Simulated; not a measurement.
## PbSe, response to strain

Base system: PbSe in the rock salt structure (space group Fm-3m, No. 225; a = 6.218 Å). Axes: x, y, z lie along the cube axes.

Strains are applied to the cell and any free atomic positions relax; under biaxial strain the out-of-plane vector relaxes too.

Calculations: PBE/PAW, scalar-relativistic without spin-orbit coupling.

Notes on the quantities. in-plane stress: mean in-plane stress (compression positive); energy relative to the base: free energy F.

```csv
change,in-plane stress,energy relative to the base,out-of-plane strain
base,–,0 meV/atom,–
"biaxial strain −2.50 %, plane normal [001], relaxed out of plane",___,___,___
"biaxial strain −2.00 %, plane normal [001], relaxed out of plane",+2.9 GPa,+10 meV/atom,+0.43 %
"biaxial strain −1.50 %, plane normal [001], relaxed out of plane",+2.1 GPa,+5.6 meV/atom,+0.32 %
"biaxial strain −1.00 %, plane normal [001], relaxed out of plane",+1.3 GPa,+2.4 meV/atom,+0.21 %
"biaxial strain −0.50 %, plane normal [001], relaxed out of plane",+0.6 GPa,+0.6 meV/atom,+0.10 %
"biaxial strain +0.50 %, plane normal [001], relaxed out of plane",-0.6 GPa,+0.6 meV/atom,-0.11 %
"biaxial strain +1.00 %, plane normal [001], relaxed out of plane",-1.2 GPa,+2.3 meV/atom,-0.22 %
"biaxial strain +2.00 %, plane normal [001], relaxed out of plane",-2.2 GPa,+8.7 meV/atom,-0.43 %
"biaxial strain +2.50 %, plane normal [001], relaxed out of plane",-2.6 GPa,+13 meV/atom,-0.53 %
```

Problem. Some entries are withheld; estimate them.

Solution. 
- biaxial strain −2.50 %, plane normal [001], relaxed out of plane, in-plane stress: +3.7 GPa
- biaxial strain −2.50 %, plane normal [001], relaxed out of plane, energy relative to the base: +16 meV/atom
- biaxial strain −2.50 %, plane normal [001], relaxed out of plane, out-of-plane strain: +0.54 %

No phonon test of stability was made.
